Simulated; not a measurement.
A computed series for Sc: element substitutions

Consider Sc in the hcp (Mg type) structure (space group P6_3/mmc, No. 194; a = 3.277 Å, c = 5.086 Å).

Each row replaces one element on all its sites; cell and atoms are relaxed.

All numbers come from PBEsol, no spin-orbit coupling.

```
case        density  c/a ratio
-------  ----------  ---------
base     3.16 g/cm³      1.552
Sc → La  6.69 g/cm³      1.648
Sc → Ce  9.79 g/cm³      1.793
Sc → Mn  8.84 g/cm³      1.617
Sc → V   6.35 g/cm³      1.803
```

Open 4f shells without U are poorly described, and the f state was not checked. Stability against distortions was not tested. For Mn and V in this form, whether it has been made was not checked. Starting moments died away, wholly or in part, for Sc → Ce, Sc → Mn and Sc → V; another magnetic solution may exist. The final runs are not spin-polarised. This is not the structure that Mn has at room temperature and ambient pressure. This is not the structure that V has at room temperature and ambient pressure. Nor is it that of La (double hcp) or Ce (fcc) under those conditions.
